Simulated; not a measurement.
The starting structures come from a database of crystals and need not be the phases stable at ambient conditions.

Here is the system:

```xyz
4
Lattice="4.1681 0.0000 0.0000 0.0000 6.8400 0.0000 2.0841 0.0000 3.6097" Properties=species:S:1:pos:R:3 pbc="T T T"
In     4.1681     3.4186     2.4065
In     2.0841     6.8386     1.2032
P      4.1681     0.8564     2.4065
P      2.0841     4.2764     1.2032
```

Space group of this cell: P6_3mc, wurtzite. The cell is taken as given.

Calculation: r2SCAN (plane waves, PAW).

The current runs along the normal of the first two printed vectors; no spin-orbit coupling. Scaled by the factor s: the length along the current (ions clamped). Meshes 8×6×8 and 8×6 across the current in all rows.

```
s     mean pressure (GPa)  slowest mid-gap decay constant κ (1/Å)
----  -------------------  --------------------------------------
0.97                  2.4                                   0.084
1.00                  0.1                                   0.076
1.03                 -1.7                                       ?
```

Question: Take the slope of the slowest mid-gap decay constant κ against ln s from the two given rows, extrapolate to s = 1.03, and say what the run there gives.

Answer: Slope = (0.084 − 0.076) / ln 0.97 = -0.263 1/Å. The line gives 0.076 + (-0.263) × ln 1.03 = 0.068 1/Å. The run gives 0.067 1/Å, which agrees with the line within the rounding of the given values.
